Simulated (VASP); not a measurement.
# InSb: transverse stress against strain

InSb (zinc blende, F-43m, 35.218 Å³/atom and stress up to 0.03 GPa in the relaxed cell, cube axes along x, y and z) under a strain ε along a cube axis (axis z), the other axes held. r2SCAN in VASP (plane waves, PAW), 480 eV, 8×8×8 Γ-centred mesh, Methfessel-Paxton smearing 0.10 eV; ions are relaxed, or left where forces stay under 0.02 eV/Å, within the symmetry of each cell. Stress is positive for a compressed cell.

Here s stands for strain and y for stress xx.

| strain (%) | stress xx (GPa) |
|---|---|
| -3.00 | ? |
| -1.50 | 0.55 |
| -1.00 | 0.37 |
| -0.50 | 0.20 |
| 0.00 | 0.03 |
| 0.50 | -0.13 |
| 1.00 | -0.28 |
| 1.50 | -0.43 |

Problem. Using a straight line, estimate the missing y at s = -3.00 from the other rows, showing the fit.

Solution. Means: s 0, y 0.044. About the means, the sum of products is -2.2850 and the sum of squares of s is 7.0000; the slope is their ratio. Least squares gives y = 0.044 - 0.3264·s. Residuals (row less fit): 0.016, 0.000, -0.007, -0.014, -0.011, 0.002, 0.016; standard error 0.013 (degrees of freedom: 5). The slope gives the elastic constant C12 = 32.6 ± 0.5 GPa (± standard error of the fit, which holds the terms cut off). At the withheld row, y = 0.044 - 0.3264 × (-3.0) = 1.023 GPa. The calculation gives 1.14 GPa, 0.117 GPa above the prediction (7.5 % of the range of y in the table). The row lies outside the fitted rows, so this is an extrapolation. From the scatter of the fitted rows alone, a prediction at this place has a standard error of 0.021 GPa, so the miss is 5.6 times that.

A polynomial of degree 2 through the 12 other runs of the series gives 1.13 there, so most of the miss is curvature that the fit leaves out. This level leaves no gap over 0.05 eV at strain -1.00, -0.50, 0.00, 0.50, 1.00, 1.50 %. Spin-orbit coupling is left out, which can shift these values for the heavy elements here. Rows are the converged runs of the series near zero and its far end, less any whose ions stayed unrelaxed beside relaxed ones; series whose fitted rows scatter by over a few per cent of the range, as at a crossing or softening among them, aren't shown in this form. Most that stay on the fit to the last digits aren't either.
